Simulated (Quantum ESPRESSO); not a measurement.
A self-consistent single point of MgZn3 (P-6m2, 4 atoms in the cell) with Quantum ESPRESSO

Method: PBEsol, GBRV 1.5 ultrasoft (PBESOL) pseudopotentials (plane waves; Quantum ESPRESSO).

Input as run:

```fortran
&control
   calculation = 'scf'
   prefix = 'run'
   outdir = './work'
   pseudo_dir = './'
   tprnfor = .true.
   tstress = .true.
/
&system
   ibrav = 0
   nat = 4
   ntyp = 2
   ecutwfc = 50
   ecutrho = 250
   occupations = 'smearing'
   smearing = 'marzari-vanderbilt'
   degauss = 0.0073499
/
&electrons
   conv_thr = 1e-10
   mixing_beta = 0.3
/
ATOMIC_SPECIES
Mg    24.3050  mg_pbesol_v1.4.uspp.F.UPF
Zn    65.3800  zn_pbesol_v1.uspp.F.UPF
ATOMIC_POSITIONS bohr
Mg    2.813055489    1.624118344    8.294574879
Zn    2.813055489    1.624118344    0.000000000
Zn    0.000000000    0.000000000   12.604933660
Zn    0.000000000    0.000000000    3.984216097
K_POINTS automatic
12 12 3  0 0 0
CELL_PARAMETERS angstrom
   2.977209716     0.000000000     0.000000000
  -1.488604858     2.578339246     0.000000000
   0.000000000     0.000000000     8.778600000
```

Output (repeated stretches shortened):

```
     Message from routine setup:
     using ibrav=0 with symmetry is DISCOURAGED, use correct ibrav instead
     G-vector sticks info
     --------------------
     sticks:   dense  smooth     PW     G-vecs:    dense   smooth      PW
     Sum         547     433    127                30377    21735    3623

     bravais-lattice index     =            0
     lattice parameter (alat)  =       5.6261  a.u.
     unit-cell volume          =     454.7486 (a.u.)^3
     number of atoms/cell      =            4
     number of atomic types    =            2
     number of electrons       =        70.00
     number of Kohn-Sham states=           42
     kinetic-energy cutoff     =      50.0000  Ry
     charge density cutoff     =     250.0000  Ry
     scf convergence threshold =      1.0E-10
     mixing beta               =       0.3000
     number of iterations used =            8  plain     mixing
     Exchange-correlation= SLA  PW   PSX  PSC
                           (   1   4  10   8   0   0   0)

     crystal axes: (cart. coord. in units of alat)
               a(1) = (   1.000000   0.000000   0.000000 )
               a(2) = (  -0.500000   0.866025   0.000000 )
               a(3) = (   0.000000   0.000000   2.948600 )

     reciprocal axes: (cart. coord. in units 2 pi/alat)
               b(1) = (  1.000000  0.577350 -0.000000 )
               b(2) = (  0.000000  1.154701  0.000000 )
               b(3) = (  0.000000 -0.000000  0.339144 )

     ./mg_pbesol_v1.4.uspp.F.UPF
     Pseudo is Ultrasoft, Zval = 10.0
     Using radial grid of  821 points,  7 beta functions with:
     Q(r) pseudized with  8 coefficients,  rinner =    1.200   1.200   1.200
                                                       1.200   1.200

     ./zn_pbesol_v1.uspp.F.UPF
     Pseudo is Ultrasoft, Zval = 20.0
     Using radial grid of  943 points,  6 beta functions with:
     Q(r) pseudized with  8 coefficients,  rinner =    1.100   1.100   1.100
                                                       1.100   1.100

     atomic species   valence    mass     pseudopotential
     Mg               10.00    24.30500     Mg( 1.00)
     Zn               20.00    65.38000     Zn( 1.00)

     12 Sym. Ops. (no inversion) found

   Cartesian axes

     site n.     atom                  positions (alat units)
         1        Mg     tau(   1) = (   0.5000000   0.2886751   1.4742999  )
         2        Zn     tau(   2) = (   0.5000000   0.2886751   0.0000000  )
         3        Zn     tau(   3) = (   0.0000000   0.0000000   2.2404346  )
         4        Zn     tau(   4) = (   0.0000000   0.0000000   0.7081652  )

     number of k points=    38  Marzari-Vanderbilt smearing, width (Ry)=  0.0073
                       cart. coord. in units 2pi/alat
        k(    1) = (   0.0000000   0.0000000   0.0000000), wk =   0.0046296
        k(    2) = (   0.0000000   0.0000000   0.1130480), wk =   0.0092593
        k(    3) = (   0.0000000   0.0962250   0.0000000), wk =   0.0277778
   [... 35 lines left out ...]

     Dense  grid:    30377 G-vectors     FFT dimensions: (  30,  30,  90)

     Smooth grid:    21735 G-vectors     FFT dimensions: (  25,  25,  75)

     Initial potential from superposition of free atoms

     starting charge      69.6994, renormalised to      70.0000

     Self-consistent Calculation

     iteration #  1     ecut=    50.00 Ry     beta= 0.30
     Davidson diagonalization with overlap
     ethr =  1.00E-02,  avg # of iterations =  5.0

     total energy              =   -1507.75964220 Ry
     estimated scf accuracy    <       3.04251369 Ry

     iteration #  2     ecut=    50.00 Ry     beta= 0.30
     Davidson diagonalization with overlap
     ethr =  4.35E-03,  avg # of iterations =  3.2

     total energy              =   -1508.37925916 Ry
     estimated scf accuracy    <       4.11294543 Ry

     iteration #  3     ecut=    50.00 Ry     beta= 0.30
     Davidson diagonalization with overlap
     ethr =  4.35E-03,  avg # of iterations =  2.1

     total energy              =   -1508.83094015 Ry
     estimated scf accuracy    <       0.02295098 Ry

   [... 9 blocks of this kind left out ...]

     iteration # 13     ecut=    50.00 Ry     beta= 0.30
     Davidson diagonalization with overlap
     ethr =  1.17E-12,  avg # of iterations =  2.2

     total energy              =   -1508.83086202 Ry
     estimated scf accuracy    <          1.9E-10 Ry

     iteration # 14     ecut=    50.00 Ry     beta= 0.30
     Davidson diagonalization with overlap
     ethr =  2.67E-13,  avg # of iterations =  2.0

     End of self-consistent calculation

          k = 0.0000 0.0000 0.0000 (  2725 PWs)   bands (ev):

  -115.2859-115.2376-115.2376 -69.6020 -69.5957 -69.5957 -69.5574 -69.5556
   -69.5414 -69.5414 -69.5413 -69.5413 -64.7584 -31.7135 -31.7048 -31.7048
     1.2861   2.8147   2.8253   3.3169   3.3169   3.3280   3.3280   3.4130
     3.4855   3.4855   3.5949   3.5949   3.7294   3.7845   3.7845   3.8960
     3.8960   4.1039   9.0428  10.6590  19.0926  20.0822  22.5395  22.5395
    23.9795  23.9796

          k = 0.0000 0.0000 0.1130 (  2720 PWs)   bands (ev):

  -115.2859-115.2376-115.2376 -69.6020 -69.5957 -69.5957 -69.5574 -69.5555
   -69.5414 -69.5414 -69.5413 -69.5413 -64.7584 -31.7135 -31.7048 -31.7048
     1.4189   2.4351   2.8420   3.2696   3.3170   3.3170   3.3277   3.3277
     3.4857   3.4857   3.5029   3.5947   3.5947   3.7856   3.7856   3.8952
     3.8952   5.3610   7.3015  12.7657  16.0658  22.7439  22.7439  23.3260
    23.3260  23.3345

   [... 36 blocks of this kind left out ...]

     the Fermi energy is    10.7653 ev

!    total energy              =   -1508.83086202 Ry
     estimated scf accuracy    <          6.1E-12 Ry
     smearing contrib. (-TS)   =       0.00004573 Ry
     internal energy E=F+TS    =   -1508.83090775 Ry

     The total energy is F=E-TS. E is the sum of the following terms:
     one-electron contribution =   -1346.69885192 Ry
     hartree contribution      =     689.10743291 Ry
     xc contribution           =    -141.72128369 Ry
     ewald contribution        =    -709.51820505 Ry

     convergence has been achieved in  14 iterations

     Forces acting on atoms (cartesian axes, Ry/au):

     atom    1 type  1   force =     0.00000000    0.00000000    0.00000000
     atom    2 type  2   force =     0.00000000    0.00000000    0.00000000
     atom    3 type  2   force =    -0.00000000    0.00000000    0.00844102
     atom    4 type  2   force =     0.00000000   -0.00000000   -0.00844102

     Total force =     0.011937     Total SCF correction =     0.000000

          total   stress  (Ry/bohr**3)                   (kbar)     P=      -43.26
  -0.00028629   0.00000000   0.00000000          -42.11        0.00        0.00
   0.00000000  -0.00028629   0.00000000            0.00      -42.11        0.00
   0.00000000   0.00000000  -0.00030967            0.00        0.00      -45.55

   JOB DONE.
```

The run converged in 14 iterations.

The starting cell comes from a database of computed structures (which also holds hypothetical and non-ambient phases and stackings), without a prior relaxation at this level. With a pressure of about -4 GPa the cell is away from its equilibrium volume at this level.

Cost on one core of a shared machine: roughly 70 s.
